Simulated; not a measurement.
**What biaxial strain +3.00 %, plane normal [001], relaxed out of plane does to SiC**

The parent structure is SiC in the zinc blende structure (space group F-43m, No. 216; a = 4.357 Å). Axes: x, y, z lie along the cube axes.

Perturbation: biaxial strain +3.00 %, plane normal [001], relaxed out of plane (Cartesian); in-plane vectors clamped, the third vector and the atoms free.

The values are results of PBEsol (PAW; 420 eV plane waves; without spin-orbit coupling), not measurements. Settings: 13×13×13 k-points, 0.05 eV Fermi–Dirac smearing.

The space group goes from F-43m (No. 216) to I-4m2 (No. 119) and the shortest interatomic distance increases by 0.024 Å to 1.911 Å. The energy increases by 23 meV/atom and the pressure (mean of the normal stresses, compression positive) decreases by 7.78 GPa (-0.01 GPa → -7.79 GPa). The band gap shrinks by 0.47 eV, from 1.24 eV to 0.77 eV and the gap character is indirect, Γ → M. The smallest direct gap decreases by 0.10 eV (4.45 eV → 4.35 eV) and the electron mass becomes 0.63 mₑ along k, 0.24 mₑ across (at X) (base: 0.62 mₑ along k, 0.22 mₑ across (at X)). The hole mass comes out as 0.35 mₑ out of plane, 0.56 mₑ in plane (at Γ) and the valence-band top at Γ (three highest levels, from the VBM) changes from 0.00, 0.00, 0.00 eV to 0.00, -0.32, -0.32 eV. The out-of-plane strain amounts to -2.20 % and the ratio −ε⊥/ε∥ comes out as 0.73. The mean in-plane stress (compression positive) is -11.7 GPa.

Final structure (turned so that z lies along the plane normal):

```
CELL_PARAMETERS angstrom
      3.17319     0.00000     0.00000
      0.00000     3.17319     0.00000
      1.58659    -1.58659     2.13043
ATOMIC_POSITIONS crystal
  Si 0.00000 0.00000 0.00000
  C  0.75000 0.75000 0.50000
```

Effective masses come from finite differences of ±0.01 Å⁻¹. Along k means along the line from Γ to the band edge. No phonon test of stability was made. Labels are those of the standard path for the cell's own space group.
